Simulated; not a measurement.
Monolayer 1H MoS2 under +4 % biaxial strain

Level of theory: PBE (plane waves to 420 eV, PAW).

Slab: 3 atoms; k 12x12x1, smearing 0.025 eV, dipole-corrected; all atoms relaxed; start symmetry kept, larger cells not searched; no spin, no spin-orbit, no U.

The gap of the slab on its k-mesh is 0.80 eV and the highest filled level below the top vacuum level is 5.69 eV. The energy released by relaxation is 0.027 eV and the cost is around 27 core-seconds (rough).
